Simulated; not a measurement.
# (Ga,Al)2O3: Al3GaO6

A 20-atom cell of (Ga,Al)2O3 started in the beta-gallia structure, site fractions Ga 0.250, Al 0.750, short-range order +0.17 in the first shell of the mixed sites (0 is random, a negative value favours unlike neighbours), space group P2_1/m at the end, an ordered arrangement that its symmetry holds. Both Ga atoms sit on octahedral sites and Al fills all the tetrahedral ones. This goes against the site preference in this structure, where Al favours the octahedral sites, so arrangements with Ga on tetrahedral sites should have a lower mixing enthalpy.

The mixing enthalpy is taken against the end members in the beta-gallia type (which need not be the stable form of Al2O3), relaxed in the same cell and mesh.

Level of theory: PBE (plane waves to 420 eV, PAW). No spin–orbit coupling; PBE gaps are too small against experiment. Its k-point mesh 7×2×4, Fermi–Dirac width 0.01 eV.

The volume per atom is 10.02 Å³, the Al–O bonds is 1.857 Å on average, from 1.770 to 2.036 (28) and the Ga–O bonds is 2.017 Å on average, from 1.942 to 2.077 (12). The mixing enthalpy per site of the mixed sublattice is 30 meV, the departure of the mean lattice parameter from Vegard's line is +0.2 % and the PBE gap over the mesh and listed points off it comes out as 3.61 eV.

```xyz
20
Lattice="0.0000 -2.9814 0.0000 11.7532 0.0000 -2.8792 0.0093 0.0000 5.7183" Properties=species:S:1:pos:R:3 pbc="T T T"
Al     1.1357     0.0000     4.3101
Al     6.8636    -1.4907     2.8238
Al    10.7756     0.0000    -1.4244
Al     4.7502    -1.4907    -0.0314
Ga     7.6920     0.0000    -0.1066
Al     1.8785    -1.4907     1.3713
Al     4.0074     0.0000     2.9074
Ga     9.9472    -1.4907     1.5060
O      1.9101     0.0000     0.1863
O      7.7203    -1.4907    -1.3507
O      9.9188     0.0000     2.7501
O      3.9758    -1.4907     4.0923
O      2.0655     0.0000     2.7457
O      7.8784    -1.4907     1.3257
O      9.7608     0.0000     0.0738
O      3.8204    -1.4907     1.5330
O      5.7086     0.0000     0.0271
O     11.7431    -1.4907    -1.3759
O      5.8961     0.0000     2.7753
O      0.1774    -1.4907     4.2516
```
